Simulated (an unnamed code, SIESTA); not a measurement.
# One structure in several programs: SrZnSbF (P4/nmm, 8 atoms in the cell)

Self-consistent single point.

```xyz
8
Lattice="4.3545 0.0000 0.0000 0.0000 4.3545 0.0000 0.0000 0.0000 9.4762" Properties=species:S:1:pos:R:3 pbc="T T T"
Sr     0.0000     2.1773     8.1504
Sr     2.1773     0.0000     1.3257
Zn     2.1773     2.1773     4.7381
Zn     0.0000     0.0000     4.7381
Sb     0.0000     2.1773     3.0417
Sb     2.1773     0.0000     6.4345
F      2.1773     2.1773     0.0000
F      0.0000     0.0000     0.0000
```

Shared settings, as the unnamed code writes them: kpoints.mp_grid.grid = 5 5 3; scf.occupations.method = gaussian; scf.occupations.width = 0.01 Ry. Potentials and cutoffs stand in the table.

| code | model | pressure (GPa) | largest force (eV/Å) | cutoff |
|---|---|---|---|---|
| SIESTA | LDA PW92+U, numerical atomic orbitals DZP, PseudoDojo LDA standard norm-conserving potentials (rewritten from UPF to PSML) | -4.91 | 0.164 | grid 350 Ry |
| unnamed code | LDA (PW92)+U, PAW files made with PBE | -5.34 | 0.396 | default |

Hubbard term: [{species: Zn, l: d, u_eff: 7.0}] eV.

On the unnamed code's run: spin-orbit coupling is off. Spin polarisation is off. The U value is a test value.

The spread over the programs that give each value: pressure within 0.43 GPa; largest force within 0.232 eV/Å.

SIESTA uses small atom-centred bases, whose incompleteness enters pressures, forces and empty levels differently from a plane-wave cutoff. The unnamed code's pressure is given at a fixed set of plane waves, as the other plane-wave codes print theirs; with its correction for the finite basis it is -5.20 GPa. The same U acts on different projectors in each program, which moves gaps, moments and pressures.

The starting cell comes from a database of computed structures (which also holds hypothetical and non-ambient phases and stackings), without a prior relaxation at this level.

Left out of this page: Elk (not drawn, or without a comparable value).

Keys are those of the unnamed code.
